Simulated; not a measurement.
The parent structure is PtS2 in the CdI2 type structure (space group P-3m1, No. 164; a = 3.5596 Å, c = 4.3843 Å; layered).

Structures relaxed with Kohn–Sham DFT with the PBEsol-D3(BJ) functional, run with PAW and 420 eV plane waves, without spin-orbit coupling.

Base:

Simulated powder pattern, Mo Kα, λ = 0.71073 Å (kinematic, ideal powder, no thermal factors, no anomalous dispersion; the 8 strongest lines at most, above 2 %, up to 2θ = 40°):

| 2θ (°) | I/Imax (%) | hkl |
|---|---|---|
| 9.30 | 50 | (001) |
| 13.24 | 50 | (100) |
| 16.20 | 100 | (011) |
| 22.95 | 47 | (102) |
| 23.03 | 30 | (110) |
| 24.89 | 26 | (111) |
| 28.29 | 22 | (201) |
| 36.79 | 19 | (121) |

After one change:

Simulated powder pattern, Mo Kα, λ = 0.71073 Å (kinematic, ideal powder, no thermal factors, no anomalous dispersion; the 8 strongest lines at most, above 2 %, up to 2θ = 40°):

```tsv
2θ (°)	I/Imax (%)
9.88	43
13.43	50
16.70	100
23.37	30
24.03	43
25.43	24
28.87	22
37.47	20
```

Q: Which change produced these results?
(A) pressure 7.5 GPa
(B) pressure 0.3 GPa
(C) pressure 10 GPa
(D) pressure −2 GPa

A: C, pressure 10 GPa. Its volume per atom is 14.67 Å³ against 16.04 Å³, and its space group is P-3m1 (No. 164).

Load acts through the strain it causes; cell and atoms are relaxed under it. No phonon test of stability was made. No other phases were tried under pressure. All final runs are without spin polarisation.
